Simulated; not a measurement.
```
CELL_PARAMETERS angstrom
      0.13035     3.72417     3.72417
      3.72417     0.13035     3.72417
      3.85451     3.85451     0.00000
ATOMIC_POSITIONS crystal
  Te 0.75772 0.75772 0.74228
  Sr 0.99228 0.99228 0.00772
```

Hypothetical zincblende SrTe (the stable phase is rocksalt), sheared, with the atoms relaxed in the fixed cell. No spin polarisation.

All numbers come from r2SCAN, PAW, 500 eV (no spin-orbit coupling). Γ-centred 8×8×8 mesh, Fermi–Dirac width 0.05 eV.

Q: Estimate the electron mass (principal values).

A: 0.30 mₑ.

Q: What is the computed pressure?

A: -0.06 GPa.

Q: What is the computed smallest direct gap?

A: 3.20 eV.

Q: What gap character does the calculation give?

A: Indirect, X → Γ.

With Te present, leaving out spin-orbit coupling can shift gaps and masses markedly. Effective masses come from finite differences of ±0.01 Å⁻¹. One number stands for values within 4 % of each other. No symmetry-breaking start was tried, so stability is untested.
